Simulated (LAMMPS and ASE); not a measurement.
Interatomic potentials scored against PBE on 6 thermal frames of RuAl (CsCl type), 54 atoms, from CHGNet MD at 300 K and 0 GPa (started from the crystal; by its diffusion the run was solid).

Reference: DFT, PBE, plane waves, the unnamed code's default PAW set, run with the unnamed code at one k-point, whose own sampling error enters the misses (most for metals); rms force 0.74 eV/Å, static pressure 1.5 GPa, which carries the basis error of a finite cutoff. Potentials ran in LAMMPS and ASE. The frames were drawn by MD with CHGNet 0.3.0, so they lie where that potential goes, which can favour it. The MPtrj networks were trained on PBE and PBE+U, and their training set holds relaxations of crystals, many of these compositions among them. Potentials trained on another functional, or fitted to measurement, also carry the gap between that and the reference.

- SevenNet-l3i5: SevenNet-l3i5, trained on MPtrj
- CHGNet 0.3.0: CHGNet 0.3.0, trained on MPtrj (PBE and PBE+U)
- SevenNet-0: SevenNet-0, trained on MPtrj
- CHGNet r2SCAN: CHGNet transfer-learned on r2SCAN data

| potential | force RMSE (eV/Å) | RMSE over rms force | force correlation | relative energy RMSE (meV/atom) | static pressure miss (GPa) |
|---|---|---|---|---|---|
| SevenNet-l3i5 | 0.25 | 0.34 | 0.97 | 2.5 | +0.2 |
| SevenNet-0 | 0.34 | 0.46 | 0.94 | 3.5 | -0.2 |
| CHGNet 0.3.0 | 0.37 | 0.49 | 0.97 | 3.3 | -1.7 |
| CHGNet r2SCAN | 0.54 | 0.72 | 0.92 | 4.8 | -5.4 |
